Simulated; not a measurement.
## Response to strain in KF

The reference is KF in the rock salt structure (space group Fm-3m, No. 225; a = 5.307 Å). Axes: x, y, z lie along the cube axes.

Strains are applied to the cell and any free atomic positions relax; under biaxial strain the out-of-plane vector relaxes too.

All numbers come from PBEsol, no SOC.

```tsv
biaxial strain, plane normal [001], relaxed out of plane (%)	out-of-plane strain (%)
0	0.00
0.5	-0.23
1	?
1.5	-0.64
2	-0.83
2.5	-1.02
3	-1.21
```

**Question.** Fit ε⊥ = −νε + γε² (strains in %) to the rows shown and predict the withheld row.

**Answer.** Least squares on the printed values gives ν = 0.45 (the biaxial Poisson response) and γ = 0.016 (largest residual 0.01 %); this predicts -0.43 %, and the run gives -0.43 %, in agreement.

No phonon test of stability was made.
